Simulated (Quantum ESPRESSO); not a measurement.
Output of a Quantum ESPRESSO run (abridged):

```
     Message from routine setup:
     using ibrav=0 with symmetry is DISCOURAGED, use correct ibrav instead
     G-vector sticks info
     --------------------
     sticks:   dense  smooth     PW     G-vecs:    dense   smooth      PW
     Sum         703     475    151                12387     6855    1243

     bravais-lattice index     =            0
     lattice parameter (alat)  =       7.5663  a.u.
     unit-cell volume          =     306.2883 (a.u.)^3
     number of atoms/cell      =            2
     number of atomic types    =            1
     number of electrons       =         8.00
     number of Kohn-Sham states=            8
     kinetic-energy cutoff     =      30.0000  Ry
     charge density cutoff     =     180.0000  Ry
     scf convergence threshold =      1.0E-11
     mixing beta               =       0.7000
     number of iterations used =            8  plain     mixing
     Exchange-correlation= SLA  PW   PBX  PBC
                           (   1   4   3   4   0   0   0)

     crystal axes: (cart. coord. in units of alat)
               a(1) = (   0.000000   0.707107   0.707107 )
               a(2) = (   0.707107   0.000000   0.707107 )
               a(3) = (   0.707107   0.707107   0.000000 )

     reciprocal axes: (cart. coord. in units 2 pi/alat)
               b(1) = ( -0.707107  0.707107  0.707107 )
               b(2) = (  0.707107 -0.707107  0.707107 )
               b(3) = (  0.707107  0.707107 -0.707107 )

     ./Ge.pbe-n-kjpaw_psl.1.0.0.UPF
     Pseudo is Projector augmented-wave + core cor, Zval =  4.0
     Shape of augmentation charge: PSQ
     Using radial grid of 1207 points,  4 beta functions with:
     Q(r) pseudized with 0 coefficients

     atomic species   valence    mass     pseudopotential
     Ge                4.00    72.63000     Ge( 1.00)

     48 Sym. Ops., with inversion, found (24 have fractional translation)

   Cartesian axes

     site n.     atom                  positions (alat units)
         1        Ge     tau(   1) = (   0.7071068   0.7071068   0.7071068  )
         2        Ge     tau(   2) = (   1.0606602   1.0606602   1.0606602  )

     number of k points=    47  Fermi-Dirac smearing, width (Ry)=  0.0073
                       cart. coord. in units 2pi/alat
        k(    1) = (   0.0000000   0.0000000   0.0000000), wk =   0.0020000
        k(    2) = (   0.0707107   0.0707107  -0.0707107), wk =   0.0160000
        k(    3) = (   0.1414214   0.1414214  -0.1414214), wk =   0.0160000
   [... 44 lines left out ...]

     Dense  grid:    12387 G-vectors     FFT dimensions: (  36,  36,  36)

     Smooth grid:     6855 G-vectors     FFT dimensions: (  32,  32,  32)

     Initial potential from superposition of free atoms

     starting charge       7.9985, renormalised to       8.0000

     Self-consistent Calculation

     iteration #  1     ecut=    30.00 Ry     beta= 0.70
     Davidson diagonalization with overlap
     ethr =  1.00E-02,  avg # of iterations =  3.1

     Threshold (ethr) on eigenvalues was too large:
     Diagonalizing with lowered threshold

     Davidson diagonalization with overlap
     ethr =  3.89E-04,  avg # of iterations =  2.0

     total energy              =    -328.23407885 Ry
     estimated scf accuracy    <       0.03157044 Ry

     iteration #  2     ecut=    30.00 Ry     beta= 0.70
     Davidson diagonalization with overlap
     ethr =  3.95E-04,  avg # of iterations =  1.0

     total energy              =    -328.23487578 Ry
     estimated scf accuracy    <       0.00167383 Ry

     iteration #  3     ecut=    30.00 Ry     beta= 0.70
     Davidson diagonalization with overlap
     ethr =  2.09E-05,  avg # of iterations =  2.7

     total energy              =    -328.23492363 Ry
     estimated scf accuracy    <       0.00001693 Ry

   [... 2 blocks of this kind left out ...]

     iteration #  6     ecut=    30.00 Ry     beta= 0.70
     Davidson diagonalization with overlap
     ethr =  2.30E-11,  avg # of iterations =  2.6

     total energy              =    -328.23492692 Ry
     estimated scf accuracy    <          2.0E-11 Ry

     iteration #  7     ecut=    30.00 Ry     beta= 0.70
     Davidson diagonalization with overlap
     ethr =  2.50E-13,  avg # of iterations =  2.7

     End of self-consistent calculation

          k = 0.0000 0.0000 0.0000 (   869 PWs)   bands (ev):

    -6.9411   5.7770   5.7770   5.7770   5.8883   8.3530   8.3530   8.3530

          k = 0.0707 0.0707-0.0707 (   875 PWs)   bands (ev):

    -6.8204   3.9307   5.5498   5.5498   6.8578   8.6632   8.6632   8.9576

   [... 45 blocks of this kind left out ...]

     the Fermi energy is     5.8520 ev

!    total energy              =    -328.23492692 Ry
     estimated scf accuracy    <          2.1E-13 Ry
     smearing contrib. (-TS)   =      -0.00020538 Ry
     internal energy E=F+TS    =    -328.23472154 Ry

     The total energy is F=E-TS. E is the sum of the following terms:
     one-electron contribution =       5.52556694 Ry
     hartree contribution      =       1.15570141 Ry
     xc contribution           =     -13.26601119 Ry
     ewald contribution        =     -16.10956703 Ry
     one-center paw contrib.   =    -305.54041167 Ry

     convergence has been achieved in   7 iterations

     Forces acting on atoms (cartesian axes, Ry/au):

     atom    1 type  1   force =    -0.00000000   -0.00000000   -0.00000000
     atom    2 type  1   force =     0.00000000    0.00000000    0.00000000

     Total force =     0.000000     Total SCF correction =     0.000000

          total   stress  (Ry/bohr**3)                   (kbar)     P=       38.41
   0.00026113  -0.00000000  -0.00000000           38.41       -0.00       -0.00
  -0.00000000   0.00026113  -0.00000000           -0.00       38.41       -0.00
  -0.00000000  -0.00000000   0.00026113           -0.00       -0.00       38.41

   JOB DONE.
```

Task: Reconstruct the input of this run.

Result: Other spellings and defaults could give the same log, and not every line can be read from it. The input that was run (DFT, PBE, plane waves, PSlibrary PAW (PBE) pseudopotentials):

```fortran
&CONTROL
  calculation = 'scf'
  prefix = 'scf'
  outdir = './work'
  pseudo_dir = './'
  tprnfor = .true.
  tstress = .true.
/
&SYSTEM
  ibrav = 0
  nat = 2
  ntyp = 1
  ecutwfc = 30
  ecutrho = 180
  occupations = 'smearing'
  smearing = 'fermi-dirac'
  degauss = 0.0073499
/
&ELECTRONS
  conv_thr = 1.0e-11
/
ATOMIC_SPECIES
Ge    72.6300  Ge.pbe-n-kjpaw_psl.1.0.0.UPF
ATOMIC_POSITIONS {angstrom}
Ge    2.8311830000    2.8311830000    2.8311830000
Ge    4.2467745000    4.2467745000    4.2467745000
K_POINTS {automatic}
10 10 10  0 0 0
CELL_PARAMETERS {bohr}
   0.0000000000     5.3501604787     5.3501604787
   5.3501604787     0.0000000000     5.3501604787
   5.3501604787     5.3501604787     0.0000000000
```

The starting cell comes from a database of computed structures (which also holds hypothetical and non-ambient phases and stackings), without a prior relaxation at this level. Its lattice was rescaled by a random factor within 2.5 % of one. With a pressure of about 4 GPa the cell is away from its equilibrium volume at this level.
